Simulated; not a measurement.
Take GeS in the GeS type structure (space group Pnma, No. 62; a = 10.6609 Å, b = 3.6812 Å, c = 4.3557 Å; layered, stacked along the Cartesian x axis) as the base. Axes: x, y, z lie along a, b, c of the conventional cell.

Structures relaxed with Kohn–Sham DFT with the PBE-D3(BJ) functional, run with PAW and 420 eV plane waves, no SOC.

Base:

Simulated powder pattern, Cu Kα1, λ = 1.54056 Å (kinematic, ideal powder, no thermal factors, no anomalous dispersion; the 14 strongest lines at most, above 2 %, up to 2θ = 90°):

| 2θ (°) | I/Imax (%) | hkl |
|---|---|---|
| 26.40 | 71 | (201) |
| 29.46 | 32 | (210) |
| 31.80 | 47 | (011) |
| 32.92 | 100 | (111) |
| 33.60 | 64 | (400) |
| 40.89 | 29 | (311) |
| 42.32 | 19 | (102) |
| 46.93 | 31 | (411) |
| 49.32 | 22 | (112) |
| 49.48 | 23 | (020) |
| 53.92 | 27 | (511) |
| 55.37 | 15 | (312) |
| 56.95 | 16 | (221) |
| 61.14 | 21 | (420) |

After one change:

Simulated powder pattern, Cu Kα1, λ = 1.54056 Å (kinematic, ideal powder, no thermal factors, no anomalous dispersion; the 14 strongest lines at most, above 2 %, up to 2θ = 90°):

```
2θ (°)  I/Imax (%)
------  ----------
25.75           72
28.73           31
31.01           40
32.09          100
32.75           58
39.85           22
41.24           17
45.72           28
48.04           22
48.19           22
52.51           30
53.91           20
55.44           17
59.50           20
```

Q: Name the change that was made.
(A) isotropic strain +2.50 %
(B) biaxial strain +0.22 %, plane normal [001], relaxed out of plane
(C) isotropic strain +2.07 %
(D) uniaxial strain ε_xx = +1.43 %

A: A, isotropic strain +2.50 %. Its volume per atom is 23.01 Å³ against 21.37 Å³, and its space group is Pnma (No. 62).

Stability against distortions was not tested. The D3 term's C6 switches between coordination references near this geometry, which can add small steps to energies.
